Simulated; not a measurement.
Defect migration in spinel MgAl2O4: interstitial O, charge state -2. The step: a concerted move, in which O travels most (a rearrangement that moves the defect's centre by under 1 Å); the atom moves 0.88 Å along (-0.05, 0.07, -0.05) of the unit cell; the moving atom starts with neighbours Al at 1.77, Al at 1.88; Mg at 1.96, Mg at 2.02; O at 2.23, O at 2.27 Å and ends with Al at 1.77, Al at 1.88; Mg at 1.96, Mg at 2.02; O at 2.23, O at 2.27 Å. A PBE band (plane-wave PAW, the Γ point alone, 56 host sites, 64 SCF runs with any check of the saddle's order, static, no finite-size correction) gives a forward barrier of 0.21 eV. The program found a first-order saddle point. The charge state is imposed; whether it is stable for some Fermi level was not computed. Sites that were not tried may lie lower.

Single points at the band's start and saddle point can refine it. Rough cost of one point, in units of the band's mean SCF on the same machine:

```csv
Level,Cost of one point
"PBE, a 2×2×2 k-point mesh shifted by half a step",about 5
"r2SCAN at 500 eV, the Γ point alone",about 4
```

Problem. Which of these move the barrier by more than 0.1 eV, and how far does each move it?

Solution. Not one does. PBE, a 2×2×2 k-point mesh shifted by half a step: 0.00 eV; r2SCAN at 500 eV, the Γ point alone: +0.02 eV. Each functional is compared with PBE at the same k-points.

The program is an electronic-structure code.
